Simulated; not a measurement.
The reference is LiF in the rock salt structure (space group Fm-3m, No. 225; a = 4.068 Å). Axes: x, y, z lie along the cube axes.

Calculations: PBE, PAW, 420 eV (no spin-orbit coupling).

Before the change:

The electron mass is 0.86 mₑ (at Γ) and the pressure is 0.0 kbar.

The change: compressive biaxial strain of 0.42 % in the plane normal to [111], as in epitaxy on a mismatched substrate; the out-of-plane cell vector and the atoms relax.

Question: What happens to the electron mass and pressure?

Answer: The electron mass goes from 0.86 mₑ (at Γ) to 0.87 mₑ (at Γ); the pressure (mean of the normal stresses, compression positive) goes from zero to 4.7 kbar.

The levels and masses belong to the bands next to the band gap. Effective masses come from finite differences of ±0.01 Å⁻¹. Whether these cells are dynamically stable was not tested.
